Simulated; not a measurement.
**What 1 layer does to GaSe**

Consider GaSe in the beta-GaS type structure (space group P6_3/mmc, No. 194; a = 3.753 Å, c = 16.118 Å; layered, stacked along the Cartesian z axis).

Now apply this change: a free-standing slab of 1 layer (4 atoms, 4 a layer) is cut normal to the stacking axis, with 15 Å of vacuum and the in-plane cell relaxed.

Calculations: r2SCAN+rVV10, without spin-orbit coupling, earlier PAW set. Γ-centred 10×10×1 mesh, Fermi–Dirac width 0.05 eV, for the changed cell.

```json
[
 {"quantity": "layer's space group (with vacuum)", "base": "–", "changed": "P-6m2 (No. 187)", "shift": "–"},
 {"quantity": "shortest interatomic distance", "base": "2.432 Å", "changed": "2.432 Å", "shift": "0.000 Å"},
 {"quantity": "band gap", "base": "1.47 eV", "changed": "2.59 eV", "shift": "+1.12 eV"},
 {"quantity": "gap character", "base": "–", "changed": "indirect, K–Γ (79 % along) → Γ", "shift": "–"},
 {"quantity": "smallest direct gap", "base": "1.47 eV", "changed": "2.68 eV", "shift": "+1.21 eV"},
 {"quantity": "electron mass (in plane)", "base": "–", "changed": "0.17 mₑ (at Γ)", "shift": "–"},
 {"quantity": "excess energy per area of both faces (slab less bulk energy over the cell's area: twice a surface energy)", "base": "–", "changed": "0.24 J/m²", "shift": "–"},
 {"quantity": "thickness between the outermost nuclei", "base": "–", "changed": "4.75 Å", "shift": "–"},
 {"quantity": "in-plane lattice parameter a", "base": "3.753 Å", "changed": "3.749 Å", "shift": "-0.004 Å"}
]
```

Cost of the whole job for the changed cell (relaxation, final SCF and bands): about 4 core-minutes (a rough figure).

Slab and bulk use different k-meshes, which limits the precision of the excess energy. Masses are band curvatures over ±0.01 Å⁻¹ around the edge. No phonon test of stability was made. Labels are those of the standard path for the cell's own space group.
